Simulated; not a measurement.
Given:

```
PbSe
1.0
   -0.08347     3.06809     3.09214
    3.06809    -0.08347     3.09214
    2.98461     2.98461     0.00000
Pb Se
1 1
Cartesian
  0.00000   0.00000   0.00000
  2.98461   2.98461   3.09214
```

Method: r2SCAN with spin-orbit coupling, rigid bands (plane waves, PAW). Condition of this run: uniaxial stress along [110] of 2 GPa (compression positive) (the target of the relaxation). Cell: cell and atoms relaxed with r2SCAN, then loaded as said.

Q: Is this a good metal at this level?

A: No. No gap is resolved, and few carriers conduct, as in a semimetal or a zero-gap semiconductor. N(E_F) = 0.0125 states/eV a cell at 300 K and the Drude plasma energy along the Cartesian x axis is 0.39 eV, far under that of a simple or noble metal. Real PbSe, unstressed, is a narrow-gap semiconductor, so the missing gap is a result of this level and load, not a known property of the material.
